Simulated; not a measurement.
# A computed series for BeS: response to strain

Take BeS in the zinc blende structure (space group F-43m, No. 216; a = 4.876 Å) as the base. Axes: x, y, z lie along the cube axes.

Strains are applied to the cell and any free atomic positions relax; under biaxial strain the out-of-plane vector relaxes too.

Calculations: PBE (PAW; 420 eV plane waves; no spin-orbit coupling).

| biaxial strain, plane normal [001], relaxed out of plane (%) | band gap (eV) |
|---|---|
| -3 | 2.82 |
| -2.5 | 2.88 |
| -2 | 2.93 |
| -1.5 | ? |
| -1 | 3.04 |
| -0.5 | 3.09 |
| 0 | 3.15 |

**Question.** Fit E_g = E₀ + Dε (ε in %) to the rows shown and predict the withheld row.

**Answer.** Least squares on the printed values gives E₀ = 3.15 eV, D = 109 meV per % of strain (largest residual 0.00 eV); this predicts 2.99 eV, and the run gives 2.99 eV, in agreement.

Stability against distortions was not tested.
